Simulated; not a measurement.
A geometry from early in the relaxation of a constructed model of the (111)A surface of zinc-blende InP, In-terminated, 2x2 Mg adatom at T4 (bottom of the slab: 3 H on 4 bottom sites).

```
CELL_PARAMETERS angstrom
      8.42871     0.00000     0.00000
     -4.21436     7.29948     0.00000
      0.00000     0.00000    30.50000
ATOMIC_POSITIONS crystal
  P  0.00000 0.00000 0.31208
  P  0.50000 0.00000 0.31208
  P  0.00000 0.50000 0.31208
  P  0.50000 0.50000 0.31208
  In 0.33333 0.16667 0.34029
  In 0.83333 0.16667 0.34029
  In 0.33333 0.66667 0.34029
  In 0.83333 0.66667 0.34029
  P  0.33333 0.16667 0.42490
  P  0.83333 0.16667 0.42490
  P  0.33333 0.66667 0.42490
  P  0.83333 0.66667 0.42490
  In 0.16667 0.33333 0.45311
  In 0.66667 0.33333 0.45311
  In 0.16667 0.83333 0.45311
  In 0.66667 0.83333 0.45311
  P  0.16667 0.33333 0.53772
  P  0.66667 0.33333 0.53772
  P  0.16667 0.83333 0.53772
  P  0.66667 0.83333 0.53772
  In 0.00000 0.00000 0.56593
  In 0.50000 0.00000 0.56593
  In 0.00000 0.50000 0.56593
  In 0.50000 0.50000 0.56593
  P  0.00000 0.00000 0.65054
  P  0.50000 0.00000 0.65054
  P  0.00000 0.50000 0.65054
  P  0.50000 0.50000 0.65054
  In 0.33333 0.16667 0.67875
  In 0.83333 0.16667 0.67875
  In 0.33333 0.66667 0.67875
  In 0.83333 0.66667 0.67875
  H  0.00000 0.00000 0.26487
  H  0.50000 0.00000 0.26487
  H  0.00000 0.50000 0.26487
  Mg 0.50000 0.00000 0.73513
```

Slab: 36 atoms, 14.3 Å thick at the start with caps and adatoms; k 3x3x1, smearing 0.025 eV, dipole-corrected; one frame; held to the start's symmetry, so lower structures may exist; spin-polarised, no spin-orbit, no U.

### Question
Which of the free atoms feel forces over three tenths of the largest in PBE, and what are they? Held atoms (counted from 1): 9, 10, 11, 12, 13, 14, 15, 16.

### Answer


```
atom  Fx (eV/Å)     Fy     Fz
----  ---------  -----  -----
P26        0.02   0.01  -1.76
In5        0.00   1.01  -0.19
In7        0.88  -0.51  -0.19
In8       -0.87  -0.50  -0.17
In29      -0.19   0.12   0.53
In31       0.00  -0.22   0.53
In30       0.20   0.12   0.49
```
